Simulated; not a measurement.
How the smallest direct gap on the k points sampled of ZrSnO3 (model structure, from the cubic perovskite type, Pm-3m, No. 221) moves with the method

No measured value is used here.

Problem. Put these levels in order of the smallest direct gap on the k points sampled that they give for ZrSnO3 (Sn on the A site, Zr at the centre of the oxygen octahedra; model structure, from the cubic perovskite type, Pm-3m, No. 221), smallest first: PBEsol+SOC, r²SCAN+SOC, r²SCAN0.

Solution. PBEsol+SOC (1.66 eV), r²SCAN+SOC (2.07 eV), r²SCAN0 (3.59 eV)

Computed values are for a static lattice. Levels without +SOC have no spin–orbit coupling; where heavier elements are present it shifts gaps, mostly down, and can invert bands.  Values are at the PBEsol cell. Cutoffs and k meshes differ between the levels. The program's density-functional and Hartree–Fock values are scalar-relativistic unless marked +SOC, with PAW data made under PBE.

A model structure was made by putting elements into a prototype or built by hand; it is no filed structure, need not be a known phase, and can be a saddle point held by its symmetry.
